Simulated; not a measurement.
Abridged output:

```
Pseudopotential: Ca, paw, valence charge 10
Pseudopotential: Si, paw, valence charge 4
Crystal: 3 atoms, lattice volume = 64.301 Å³
Basis set: ecut = 500 eV, 1619 PW (Γ), exchange–correlation on 120×120×144 points (64 copies of the dense FFT grid, shifted against one another)
Bands: 13, of which v1, the nominal top of the filled ones, is band 9 counted from 1 (8 counted from 0)
Symmetry: 12 space group operations
k-points: 208 of 1960
Functional: x = r2scan, c = r2scan; τ floored in thin density (d = 2e-4 eV/Å³)
SCF iter   1: F=—  HF=-3100.977893 eV  |F-HF|=—  |Δ(HF+E_count)|=         —  Δρ=6.33e-3  dr2=2.65e-2  dr2_τ=1.28e-2  ethr=1.77e-3  ⟨swp⟩=7.8  Hψ=20819  notcnv=0
SCF iter   2: F=—  HF=-3101.043161 eV  |F-HF|=—  |Δ(HF+E_count)|=   6.53e-2  Δρ=4.10e-3  dr2=1.17e-2  dr2_τ=6.73e-5  ethr=1.47e-4  ⟨swp⟩=2.8  Hψ=6770  notcnv=0
SCF 1 converged in 9 iterations: F = -3101.041334 eV  dr2 = 4.48e-12
SCF converged after 9 iterations
Free energy (F): -3101.041334 eV
Internal energy: -3101.036950 eV  (E = F + TS)
E sigma→0 (E₀):  -3101.039142 eV
Entropy (-TS):   -0.004384 eV (-1.461 meV/atom)
Fermi energy:    8.236325 eV
--- Forces (eV/Å), atoms counted from 1 ---
  atom   1  Ca     0.00000000     0.00000000     0.00000000
  atom   2  Si     0.00000000     0.00000000     0.00002497
  atom   3  Si     0.00000000    -0.00000000    -0.00002497
--- Stress (GPa, compression-positive) ---
       -0.002121      -0.000000       0.000000
       -0.000000      -0.002121      -0.000000
        0.000000      -0.000000       0.000808
  P = ⅓ Tr σ = -0.0011 GPa (-0.011 kbar)
```

Problem. What was computed, and what are the main results?

Solution. CaSi2, 3 atoms in the cell, with r2SCAN, without spin-orbit coupling. The last SCF converged to F = -3101.041334 eV, or -1033.6804 eV per atom, at a pressure of 0.00 GPa. The total energy compares only with runs of the same code, potentials and settings.

Whether these cells are dynamically stable was not tested. The final runs are not spin-polarised. The cell is CaSi2 (space group P-3m1, No. 164).
